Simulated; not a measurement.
## Effect of biaxial strain −1.25 %, plane normal [111], relaxed out of plane on Rh

Consider Rh in the fcc (Cu type) structure (space group Fm-3m, No. 225; a = 3.832 Å; relaxed with 0.1 eV smearing). Axes: x, y, z lie along the cube axes.

One thing is altered: compressive biaxial strain of 1.25 % in the plane normal to [111], as in epitaxy on a mismatched substrate; the out-of-plane cell vector and the atoms relax.

All numbers come from PBE, PAW, 420 eV (spin-orbit coupling left out). Settings: 29×29×29 k-points, 0.1 eV Fermi–Dirac smearing.

The volume per atom decreases by 0.26 Å³ to 13.81 Å³ and the shortest interatomic distance shrinks by 0.034 Å, from 2.710 Å to 2.676 Å. The energy goes up by 8.1 meV/atom and the pressure (mean of the normal stresses, compression positive) goes from zero to 5.0 GPa. The band gap remains zero and the out-of-plane strain comes out as +0.68 %. The ratio −ε⊥/ε∥ is 0.55 and the mean in-plane stress (compression positive) comes out as +7.6 GPa.

Final structure (turned so that z lies along the plane normal):

```yaml
crystal:
  lattice:
    - [2.67576, 0.00000, 0.00000]
    - [1.33788, 2.31728, 0.00000]
    - [1.33788, -0.77243, 2.22750]
  atoms:
    - { symbol: Rh, position: [0.00000, 0.00000, 0.00000] }
```

Whether these cells are dynamically stable was not tested. All final runs are without spin polarisation.
